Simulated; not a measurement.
We look at the formation energy of OsO3 (ReO3 type, Pm-3m) from the elements. Reaction: Os (hcp) + 3/2 O2 (gas) → OsO3 (ReO3 type). A negative value means that the right-hand side lies lower. The value is per atom of the solid.

OsO3 (ReO3 type, Pm-3m), 8 atoms in the cell; this is a cell whose start was taken from, or built on, an entry of a structure database, and that this text hasn't matched to a measured one; metallic (partly filled levels) with PBE; spin state with PBE: run without spin, k-point mesh 8×8×8 on the run's own vectors.
```yaml
crystal:
  lattice:
    - [-2.65710, 4.60223, 0.00000]
    - [-5.31420, 0.00000, 0.00000]
    - [-2.65710, 1.53408, 4.34159]
  atoms:
    - { symbol: Os, position: [0.50000, 0.50000, 0.50000] }
    - { symbol: Os, position: [0.00000, 0.00000, 0.00000] }
    - { symbol: O, position: [0.75000, 0.24983, 0.75000] }
    - { symbol: O, position: [0.25000, 0.75017, 0.25000] }
    - { symbol: O, position: [0.24983, 0.25017, 0.75000] }
    - { symbol: O, position: [0.75017, 0.74983, 0.25000] }
    - { symbol: O, position: [0.25017, 0.75000, 0.75000] }
    - { symbol: O, position: [0.74983, 0.25000, 0.25000] }
```

Os (hcp, P6₃/mmc), 2 atoms in the cell; spin state with PBE: run without spin, k-point mesh 30×30×14 on the run's own vectors. Conventional cell: a = 2.755 Å, b = 2.755 Å, c = 4.347 Å, α = 90.00°, β = 90.00°, γ = 120.00°.

An isolated O2 molecule (triplet) in a box of 11 × 11 × 13 Å.

Plane-wave PAW calculations with the program, its default PAW set, cutoff 420 eV, 500 eV for r2SCAN. The structures are at rest with PBE; other levels are single points on them. Neutral cells; Fermi-Dirac smearing of at most 0.10 eV in the solids, energies taken to zero width. The lattices are those relaxed with PBE, so at other levels the solids can be strained, which adds to the spread. A dispersion term (D3(BJ), or D4 for r2SCAN) was computed beside these levels and is taken off wherever the name lacks it. The PAW files were made for PBE and serve at the other functionals too. Space groups of crystals are read within 0.01 Å. No zero-point or thermal terms. No structure search was made; lower ones may exist. The runs are scalar-relativistic, without spin-orbit coupling. The d electrons get no Hubbard U.

Problem. What is the computed value (PBE)?

Solution. -1.01 eV/atom, for Os (hcp) + 3/2 O2 (gas) → OsO3 (ReO3 type).

Problem. List the value at the remaining levels and say how far they part.

Solution. 
```json
[
 {"Level": "r2SCAN", "value (eV/atom)": "-1.05", "less PBE": "-0.04"}
]
```

The levels shown span 0.04 eV/atom, from r2SCAN (-1.05) to PBE (-1.01).
